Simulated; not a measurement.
What tensor shear ε_xy = +2.00 % does to Na2Te

Start from Na₂Te in the anti-fluorite structure (space group Fm-3m, No. 225; a = 7.246 Å). Axes: x, y, z lie along the cube axes.

The change: a pure shear with ε_xy = ε_yx = 0.0200, atoms relaxed at fixed cell.

Calculations: PBEsol (PAW; 420 eV plane waves; no spin-orbit coupling). Γ-centred 8×8×8 mesh, Fermi–Dirac width 0.05 eV.

```csv
quantity,base,changed,shift
volume per atom,31.70 Å³,31.69 Å³,-0.01 Å³
space group,Fm-3m (No. 225),Immm (No. 71),–
shortest interatomic distance,3.138 Å,3.113 Å,-0.025 Å
energy relative to the base (free energy F),0 meV/atom,+1.9 meV/atom,+1.9 meV/atom
"pressure (mean of the normal stresses, compression positive)",0.01 GPa,0.02 GPa,+0.01 GPa
band gap,2.02 eV,1.95 eV,-0.07 eV
gap character,direct at Γ,direct at Γ,–
"valence-band top at Γ (three highest levels, from the VBM)","0.00, 0.00, 0.00 eV","0.00, -0.07, -0.13 eV",–
"valley order (the lowest conduction-band minima on the path, energy above the VBM, named in the base's zone)",Γ 2.02 eV; X along ⟨100⟩ 2.94 eV,Γ 1.95 eV; X along [001] 2.85 eV; X along [100] 2.87 eV,–
largest internal atomic displacement,–,0.029 Å,–
"stress (xx, yy, zz, yz, xz, xy; compression positive)",–,"(0.01, 0.01, 0.03, 0.00, 0.00, -0.48) GPa",–
```

Spin-orbit coupling, missing from the scalar runs, can matter with Te. The cells carry an imposed strain or load. No phonon test of stability was made. k-point labels follow each cell's own Brillouin zone.
